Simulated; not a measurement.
Start of a relaxation of Sb2Te3 on Bi2Te3 (facing atoms over hollows or bridges; layers strained to one cell):

```
CELL_PARAMETERS angstrom
      4.35602     0.00000     0.00000
     -2.17801     3.77243     0.00000
      0.00000     0.00000    35.90000
ATOMIC_POSITIONS crystal
  Te 0.33333 0.66667 0.25070
  Bi 0.66667 0.33333 0.29805
  Te 0.00000 0.00000 0.35376
  Bi 0.33333 0.66667 0.40947
  Te 0.66667 0.33333 0.45682
  Te 0.33333 0.66667 0.54318
  Sb 0.00000 0.00000 0.59053
  Te 0.66667 0.33333 0.64624
  Sb 0.33333 0.66667 0.70195
  Te 0.00000 0.00000 0.74930
```

All values below come from PBE+D3(BJ) (plane waves to 420 eV, PAW). No spin–orbit coupling. Its k-point mesh 9×9×1, Fermi–Dirac width 0.01 eV. A dipole correction is on.

Held fixed: the whole cell; free forces relaxed under 0.012 eV/Å.

What does it relax into, and how much energy is released?

The energy falls by 0.072 eV, and the end has space group P3m1, which the start had and the run cannot lower; the largest move of an atom within the cell is 0.269 Å (Te10).

```
CELL_PARAMETERS angstrom
      4.35602     0.00000     0.00000
     -2.17801     3.77243     0.00000
      0.00000     0.00000    35.90000
ATOMIC_POSITIONS crystal
  Te 0.33333 0.66667 0.25304
  Bi 0.66667 0.33333 0.30145
  Te 0.00000 0.00000 0.35846
  Bi 0.33333 0.66667 0.41525
  Te 0.66667 0.33333 0.46403
  Te 0.33333 0.66667 0.54118
  Sb 0.00000 0.00000 0.58783
  Te 0.66667 0.33333 0.64158
  Sb 0.33333 0.66667 0.69538
  Te 0.00000 0.00000 0.74181
```
